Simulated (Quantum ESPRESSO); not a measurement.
Output of a Quantum ESPRESSO run (abridged):

```
     G-vector sticks info
     --------------------
     sticks:   dense  smooth     PW     G-vecs:    dense   smooth      PW
     Sum        4659    3739   1049               204951   146707   22153

     bravais-lattice index     =            7
     lattice parameter (alat)  =      16.5915  a.u.
     unit-cell volume          =    4290.7071 (a.u.)^3
     number of atoms/cell      =           16
     number of atomic types    =            2
     number of electrons       =       178.00
     number of Kohn-Sham states=          107
     kinetic-energy cutoff     =      40.0000  Ry
     charge density cutoff     =     200.0000  Ry
     scf convergence threshold =      1.0E-11
     mixing beta               =       0.7000
     number of iterations used =            8  plain     mixing
     Exchange-correlation= SLA  PZ   NOGX NOGC
                           (   1   1   0   0   0   0   0)

     crystal axes: (cart. coord. in units of alat)
               a(1) = (   0.500000  -0.500000   0.939444 )
               a(2) = (   0.500000   0.500000   0.939444 )
               a(3) = (  -0.500000  -0.500000   0.939444 )

     reciprocal axes: (cart. coord. in units 2 pi/alat)
               b(1) = (  1.000000 -1.000000  0.000000 )
               b(2) = (  0.000000  1.000000  0.532230 )
               b(3) = ( -1.000000  0.000000  0.532230 )

     ./in_lda_v1.4.uspp.F.UPF
     Pseudo is Ultrasoft + core correction, Zval = 13.0
     Using radial grid of  889 points,  6 beta functions with:
     Q(r) pseudized with  6 coefficients,  rinner =    1.400   1.400   1.400
                                                       1.400   1.400

     ./sr_lda_v1.uspp.F.UPF
     Pseudo is Ultrasoft + core correction, Zval = 10.0
     Using radial grid of  883 points,  6 beta functions with:
     Q(r) pseudized with  6 coefficients,  rinner =    1.400   1.400   1.400
                                                       1.400   1.400

   [... lines left out ...]
        13        Sr     tau(  13) = (  -0.3246800   0.1753200   0.6659720  )
        14        Sr     tau(  14) = (   0.1753200   0.3246800   0.6659720  )
        15        Sr     tau(  15) = (  -0.1753200   0.3246800  -0.2734722  )
        16        Sr     tau(  16) = (  -0.6753200   0.1753200  -0.2734722  )

     number of k points=     6  Methfessel-Paxton smearing, width (Ry)=  0.0037
                       cart. coord. in units 2pi/alat
        k(    1) = (   0.0000000   0.0000000   0.1774099), wk =   0.1481481
        k(    2) = (   0.6666667   0.0000000  -0.1774099), wk =   0.5925926
        k(    3) = (   0.3333333   0.0000000  -0.0000000), wk =   0.2962963
        k(    4) = (   0.6666667  -0.6666667  -0.5322296), wk =   0.2962963
        k(    5) = (   0.3333333  -0.6666667  -0.3548197), wk =   0.5925926
        k(    6) = (   0.0000000   0.0000000  -0.5322296), wk =   0.0740741

     Dense  grid:   204951 G-vectors     FFT dimensions: (  90,  90,  90)

     Smooth grid:   146707 G-vectors     FFT dimensions: (  80,  80,  80)

     Initial potential from superposition of free atoms

     starting charge     168.7296, renormalised to     178.0000

     negative rho (up, down):  6.746E-01 0.000E+00
     Self-consistent Calculation

     iteration #  1     ecut=    40.00 Ry     beta= 0.70
     Davidson diagonalization with overlap
     ethr =  1.00E-02,  avg # of iterations =  2.5

     negative rho (up, down):  6.325E-01 0.000E+00

     total energy              =   -1497.78829835 Ry
     estimated scf accuracy    <       8.55999451 Ry

     iteration #  2     ecut=    40.00 Ry     beta= 0.70
     Davidson diagonalization with overlap
     ethr =  4.81E-03,  avg # of iterations =  4.0

     negative rho (up, down):  6.406E-01 0.000E+00

     total energy              =   -1496.29337723 Ry
     estimated scf accuracy    <      23.30937575 Ry

     iteration #  3     ecut=    40.00 Ry     beta= 0.70
     Davidson diagonalization with overlap
     ethr =  4.81E-03,  avg # of iterations =  4.2

     negative rho (up, down):  6.539E-01 0.000E+00

     total energy              =   -1500.58004324 Ry
     estimated scf accuracy    <       4.82811066 Ry

   [... 10 blocks of this kind left out ...]

     iteration # 14     ecut=    40.00 Ry     beta= 0.70
     Davidson diagonalization with overlap
     ethr =  3.68E-13,  avg # of iterations =  4.0

     negative rho (up, down):  6.630E-01 0.000E+00

     total energy              =   -1501.18221676 Ry
     estimated scf accuracy    <          5.0E-11 Ry

     iteration # 15     ecut=    40.00 Ry     beta= 0.70
     Davidson diagonalization with overlap
     ethr =  1.00E-13,  avg # of iterations =  2.0

     negative rho (up, down):  6.630E-01 0.000E+00
     End of self-consistent calculation

          k = 0.0000 0.0000 0.1774 ( 18355 PWs)   bands (ev):

   -29.4367 -29.4301 -29.4301 -29.4296 -29.4258 -29.4233 -29.4226 -29.4226
   -29.3901 -29.3877 -11.5647 -11.5549 -11.5509 -11.5509 -11.5409 -11.5384
   -11.5307 -11.5307 -11.5141 -11.4892 -11.4853 -11.4853 -11.4795 -11.4678
   -11.4678 -11.4617 -11.4271 -11.4266 -11.4266 -11.4183 -11.4159 -11.4045
   -11.4033 -11.4033 -11.3774 -11.3689 -11.3585 -11.3585 -11.3567 -11.3567
    -7.6109  -7.6071  -7.4474  -7.4457  -7.4457  -7.4450  -7.3753  -7.3753
    -7.3736  -7.3686  -7.3494  -7.3480  -7.3362  -7.3362  -7.2628  -7.2628
    -7.2609  -7.2604  -7.2600  -7.2600  -7.2556  -7.2554  -7.2501  -7.2488
    -7.2384  -7.2370  -7.2304  -7.2304  -7.1149  -7.1149   0.1304   0.6943
     1.5455   1.8253   2.4644   2.4644   4.3839   4.8955   4.8955   4.8983
     5.1138   5.3723   5.5683   5.5683   5.6141   6.0243   6.2868   6.2868
     6.5434   6.6752   6.7339   6.7441   6.7441   6.7853   7.6516   7.6516
     7.7513   7.9549   8.0682   8.0682   8.2466   8.2824   8.2989   8.8515
     8.8610   8.8610   8.8700

          k = 0.6667 0.0000-0.1774 ( 18345 PWs)   bands (ev):

   -29.4342 -29.4321 -29.4302 -29.4296 -29.4263 -29.4233 -29.4231 -29.4225
   -29.3894 -29.3880 -11.5617 -11.5593 -11.5547 -11.5506 -11.5495 -11.5346
   -11.5276 -11.5126 -11.5003 -11.4995 -11.4844 -11.4779 -11.4723 -11.4670
   -11.4630 -11.4593 -11.4578 -11.4399 -11.4326 -11.4203 -11.4081 -11.4044
   -11.3947 -11.3938 -11.3834 -11.3691 -11.3638 -11.3623 -11.3560 -11.3554
    -7.6097  -7.6078  -7.4481  -7.4481  -7.4470  -7.4457  -7.3750  -7.3750
    -7.3704  -7.3678  -7.3492  -7.3485  -7.3384  -7.3381  -7.2623  -7.2621
    -7.2612  -7.2609  -7.2604  -7.2601  -7.2560  -7.2551  -7.2496  -7.2489
    -7.2356  -7.2347  -7.2304  -7.2304  -7.1151  -7.1151   0.3377   0.5899
     1.5356   1.6938   2.3847   2.4028   4.3660   4.6051   4.6768   4.8696
     5.5076   5.6076   5.6893   5.7872   5.8103   6.1986   6.2789   6.3235
     6.4012   6.5519   6.6749   6.6867   6.8852   7.1252   7.5450   7.6923
     7.8018   7.8060   7.8524   8.0004   8.0383   8.2261   8.3313   8.3423
   [... lines left out ...]
     the Fermi energy is     6.5233 ev
!    total energy              =   -1501.18221676 Ry
   [... lines left out ...]
     atom    5 type  1   force =     0.00222152   -0.00222152   -0.00000000
     atom    6 type  1   force =     0.00222152    0.00222152   -0.00000000
     atom    7 type  1   force =    -0.00222152    0.00222152   -0.00000000
     atom    8 type  1   force =    -0.00222152   -0.00222152   -0.00000000
     atom    9 type  2   force =    -0.00138380    0.00138380   -0.00367743
     atom   10 type  2   force =    -0.00138380   -0.00138380   -0.00367743
     atom   11 type  2   force =     0.00138380   -0.00138380   -0.00367743
     atom   12 type  2   force =     0.00138380    0.00138380   -0.00367743
     atom   13 type  2   force =     0.00138380    0.00138380    0.00367743
     atom   14 type  2   force =     0.00138380   -0.00138380    0.00367743
     atom   15 type  2   force =    -0.00138380   -0.00138380    0.00367743
     atom   16 type  2   force =    -0.00138380    0.00138380    0.00367743

     Total force =     0.013353     Total SCF correction =     0.000004

     negative rho (up, down):  6.630E-01 0.000E+00
          total   stress  (Ry/bohr**3)                   (kbar)     P=      -25.95
  -0.00018371  -0.00000000  -0.00000000          -27.02       -0.00       -0.00
  -0.00000000  -0.00018371   0.00000000           -0.00      -27.02        0.00
  -0.00000000   0.00000000  -0.00016171           -0.00        0.00      -23.79

   JOB DONE.
```

**Question.** Write an input that gives this output.

**Answer.** Other spellings and defaults could give the same log, and not every line can be read from it. The input that was run (DFT, LDA (PZ), plane waves, GBRV 1.5 ultrasoft (LDA) pseudopotentials):

```fortran
&CONTROL
 calculation = 'scf'
 prefix = 'scf'
 outdir = './tmp'
 pseudo_dir = './'
 tprnfor = .true.
 tstress = .true.
/
&SYSTEM
 ibrav = 7
 A = 8.7798500000
 C = 16.4963580000
 nat = 16
 ntyp = 2
 ecutwfc = 40
 ecutrho = 200
 occupations = 'smearing'
 smearing = 'mp'
 degauss = 0.0036749
/
&ELECTRONS
 conv_thr = 1.0e-11
/
ATOMIC_SPECIES
In   114.8180  in_lda_v1.4.uspp.F.UPF
Sr    87.6200  sr_lda_v1.uspp.F.UPF
ATOMIC_POSITIONS {crystal}
In    0.0000000000    0.2500000000    0.2500000000
In    0.0000000000    0.7500000000    0.7500000000
Sr    0.0000000000    0.0000000000    0.0000000000
Sr    0.0000000000    0.5000000000    0.5000000000
In   -0.7300200000    0.6150100000    0.1150100000
In   -0.5000000000    0.8849900000    0.6150100000
In   -0.2699800000    0.3849900000    0.8849900000
In   -0.5000000000    0.1150100000    0.3849900000
Sr   -0.8506400000    0.3208700000    0.8208700000
Sr   -0.5000000000    0.4702300000    0.3208700000
Sr   -0.1493600000    0.9702300000    0.4702300000
Sr   -0.5000000000    0.8208700000    0.9702300000
Sr   -0.5000000000    0.5297700000    0.6791300000
Sr   -0.1493600000    0.6791300000    0.1791300000
Sr   -0.5000000000    0.1791300000    0.0297700000
Sr   -0.8506400000    0.0297700000    0.5297700000
K_POINTS {automatic}
3 3 3  1 1 1
```

The starting cell comes from a database of published, mostly measured structures (it also holds non-ambient and calculated ones), without a prior relaxation at this level. Its lattice was rescaled by a random factor within 2.5 % of one.
